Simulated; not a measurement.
Start of a relaxation of wurtzite GaN strained to wurtzite Ga0.75Sc0.25N, ordered (strained as in a stack):

```
CELL_PARAMETERS angstrom
      3.30139     0.00000     0.00000
     -1.65069     2.85909     0.00000
      0.00000     0.00000     5.17557
ATOMIC_POSITIONS crystal
  Ga 0.66667 0.33333 0.49963
  Ga 0.33333 0.66667 0.99963
  N  0.66667 0.33333 0.87637
  N  0.33333 0.66667 0.37637
```

These are PBE (plane waves to 420 eV, PAW) values and carry that method's errors. Scalar-relativistic, without spin–orbit coupling. Its k-point mesh 9×9×5, Fermi–Dirac width 0.01 eV.

Held fixed: cell quantities a, b, gamma; free forces relaxed under 0.02 eV/Å.

### Question
What does it relax into, and how much energy is released?

### Answer
The energy falls by 0.009 eV, and the end has space group P6_3mc, which the start had and the run cannot lower.

```
CELL_PARAMETERS angstrom
      3.30139     0.00000     0.00000
     -1.65069     2.85909     0.00000
      0.00000     0.00000     5.18391
ATOMIC_POSITIONS crystal
  Ga 0.66667 0.33333 0.49711
  Ga 0.33333 0.66667 0.99711
  N  0.66667 0.33333 0.87889
  N  0.33333 0.66667 0.37889
```
